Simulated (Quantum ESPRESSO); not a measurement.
Input and output of a self-consistent single point for a sheet of SnS2 (3 atoms in the cell) (Quantum ESPRESSO).

Computed with PBE, GBRV 1.5 ultrasoft (PBE) pseudopotentials (plane waves; Quantum ESPRESSO).

```
SnS2
1.0
    3.52403     0.00000     0.00000
   -1.76201     3.05190     0.00000
    0.00000     0.00000    16.93630
Sn S
1 2
Direct
  0.00000   0.00000   0.50000
  0.33333   0.66667   0.58669
  0.66667   0.33333   0.41331
```

Reference input (self-consistent single point, DFT, PBE, plane waves, GBRV 1.5 ultrasoft (PBE) pseudopotentials): ecutwfc = 40 Ry; ecutrho = 200 Ry; occupations = smearing; smearing = fd; degauss = 0.0073499 Ry; potentials = {Sn: sn_pbe_v1.4.uspp.F.UPF, S: s_pbe_v1.4.uspp.F.UPF}; K_POINTS = automatic 9 9 1 0 0 0; conv_thr = 1e-10 Ry; mixing_beta = 0.3. This run's input differs from it in these lines:

```diff
@@ -21,3 +21,3 @@
 &ELECTRONS
-  conv_thr = 1.0d-10
+  conv_thr = 7.3e-07
   mixing_beta = 0.3
```

Log, with long lists cut:

```
     Self-consistent Calculation

     iteration #  1     ecut=    40.00 Ry     beta= 0.30

     negative rho (up, down):  2.147E-05 0.000E+00

     total energy              =    -207.46400866 Ry
     estimated scf accuracy    <       0.50727311 Ry

     iteration #  2     ecut=    40.00 Ry     beta= 0.30

     negative rho (up, down):  1.002E-05 0.000E+00

     total energy              =    -207.48392576 Ry
     estimated scf accuracy    <       0.10651976 Ry

     iteration #  3     ecut=    40.00 Ry     beta= 0.30

     negative rho (up, down):  1.243E-05 0.000E+00

     total energy              =    -207.49801894 Ry
     estimated scf accuracy    <       0.01280242 Ry

   [... 4 blocks of this kind left out ...]

     iteration #  8     ecut=    40.00 Ry     beta= 0.30

     negative rho (up, down):  3.299E-05 0.000E+00

     total energy              =    -207.50070431 Ry
     estimated scf accuracy    <       0.00003121 Ry

     iteration #  9     ecut=    40.00 Ry     beta= 0.30

     negative rho (up, down):  3.830E-05 0.000E+00
     End of self-consistent calculation

     the Fermi energy is    -0.8012 ev

!    total energy              =    -207.50071166 Ry
     estimated scf accuracy    <       0.00000054 Ry
     smearing contrib. (-TS)   =      -0.00000516 Ry
     internal energy E=F+TS    =    -207.50070650 Ry

     convergence has been achieved in   9 iterations

     negative rho (up, down):  3.830E-05 0.000E+00

     Forces acting on atoms (cartesian axes, Ry/au):

     atom    1 type  1   force =     0.00000000   -0.00000000    0.00000000
     atom    2 type  2   force =     0.00000000   -0.00000000    0.03585200
     atom    3 type  2   force =    -0.00000000    0.00000000   -0.03585200

     Total force =     0.050702     Total SCF correction =     0.000418

     negative rho (up, down):  3.830E-05 0.000E+00
          total   stress  (Ry/bohr**3)                   (kbar)     P=       31.92
   0.00025757   0.00000000   0.00000000           37.89        0.00        0.00
   0.00000000   0.00025757   0.00000000            0.00       37.89        0.00
   0.00000000   0.00000000   0.00013579            0.00        0.00       19.97

   JOB DONE.
```

The run converged in 9 iterations. Against the reference run the free energy is nearly the same (within 1 meV/atom), the largest force goes from 0.910 to 0.922 eV/Å and the gap on the mesh hardly changes (1.731 to 1.732 eV).

The starting cell was generated: these elements placed on a structure prototype, without a prior relaxation; it need not be a known phase or ordering of this composition. Its lattice was rescaled in the plane by a random factor within 2.5 % of one.
